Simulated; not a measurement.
The parent structure is W in the bcc (W type) structure (space group Im-3m, No. 229; relaxed with 0.1 eV smearing).

```yaml
crystal:
  lattice:
    - [-1.59197, 1.59197, 1.59197]
    - [1.59197, -1.59197, 1.59197]
    - [1.59197, 1.59197, -1.59197]
  atoms:
    - { symbol: W, position: [0.00000, 0.00000, 0.00000] }
```

Cartesian axes are those of the cell as printed.

All numbers come from PBE (PAW; 420 eV plane waves; scalar-relativistic without spin-orbit coupling), earlier PAW set.

Modification: tensile biaxial strain of 1.11 % in the plane normal to [110], as in epitaxy on a mismatched substrate; the out-of-plane cell vector and the atoms relax.

Task: Predict the new out-of-plane strain and energy relative to the base.

Result: The out-of-plane strain comes out as -0.92 %; the energy increases by 6.3 meV/atom.

No phonon test of stability was made. The final runs are not spin-polarised.
